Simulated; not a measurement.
# monolayer 1H MoSe2: the defect Ru_Mo

Method: PBE, PAW (plane waves to 420 eV). Cell and caveats: 48-site cell; 3×3×1 Γ-centred k-points; start: the Mo site with a moment of 2 μB (no other spin state is compared here, so a lower one isn't ruled out); energies good to tenths of an eV.

Neighbours after relaxation, in Å: of the Ru atom: Se 2.50, Se 2.50, Se 2.50, Se 2.50, Se 2.53, Se 2.53.

Formation energies E_f are those of the neutral cell. Chemical conditions: Se-rich (Δμ(Mo) = -2.05 eV, Δμ(Ru) = -1.25 eV, bounded by RuSe2 (Pa-3); only phases computed here count, gases as isolated molecules at 0 K). Reference phases: Mo: bcc Mo, Ru: hcp Ru.

```json
[
 {"charge": "0", "moment (μB)": "2.0", "point group": "C2v", "largest move off a lattice site (Å)": "0.16", "E_f, Se-rich (eV)": "1.61"}
]
```

Point groups are those of the whole cell at tolerances of 0.03 and 0.1 Å ("near" where only the looser one holds); none is given for unsettled states.

All states together cost very roughly 4 core-hours.
